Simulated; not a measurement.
**Ti3Al under a change: Ti interstitial (started 1.74 Å from the nearest host atom), symmetric start**

Consider a 16-atom supercell of Ti$_{3}$Al (space group P6_3/mmc, No. 194; a = 5.756 Å, c = 4.655 Å) at its relaxed geometry.

It is then changed as follows: a neutral Ti interstitial (started 1.74 Å from the nearest host atom), symmetric start, atoms relaxed at fixed cell.

Calculations: DFT with PBE, PAW potentials and a 420 eV plane-wave cutoff, spin-orbit coupling left out. Settings: 7×7×7 k-points, 0.05 eV Fermi–Dirac smearing.

| quantity | base | changed | shift |
|---|---|---|---|
| pressure | 0.0 GPa | 8.7 GPa | +8.7 GPa |
| final site of the added atom | – | 6 Ti at 2.35–2.37 Å and 6 Al at 3.44–3.45 Å | – |

The cell is small, so the values are those of an ordered compound at a high defect concentration; dilute-limit values will differ. The defect cell's symmetry rose from C2 at the start to C2/m on relaxation, so the added atom may sit on a saddle. The final runs are not spin-polarised. The defect cell is not spin-polarised.
